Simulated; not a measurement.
Take BaTiO3 (space group R3m, No. 160; a = 5.635 Å, c = 6.926 Å (hexagonal axes)) as the base.

Now apply this change: a negative pressure, −1 GPa.

Levels (PAW, earlier PAW set): PBEsol (420 eV, without spin-orbit coupling); PBEsol+SOC (420 eV, with spin-orbit coupling).

The geometry is relaxed with PBEsol.

| Quantity | Value |
|---|---|
| PBEsol pressure | -1.00 GPa |
| PBEsol gap character | indirect, T → Γ |
| PBEsol lowest conduction level above the VBM at special points | Γ 2.38 eV; L 2.53 eV; S₀ 3.90 eV; S₂ 3.90 eV |

**Question.** How does going to PBEsol+SOC change the pressure, gap character and lowest conduction level above the VBM at special points?

**Answer.** The pressure remains -1.00 GPa; the gap stays indirect and its character is essentially unchanged: the label goes from T → Γ to H₂ → Γ, but H₂ at (0.503, 0.497, 0.5) lies almost on T at (0.5, 0.5, 0.5); the lowest conduction level above the VBM at special points goes from Γ 2.38 eV; L 2.53 eV; S₀ 3.90 eV; S₂ 3.90 eV to Γ 2.37 eV; L 2.53 eV; S₀ 3.89 eV; S₂ 3.89 eV.

Single points use the geometry relaxed with PBEsol. The spin-orbit shifts are approximate. Load acts through the strain it causes; cell and atoms are relaxed under it. Stability against distortions was not tested. The runs without spin-orbit coupling are not spin-polarised. This is not the structure that BaTiO3 has at room temperature and ambient pressure.
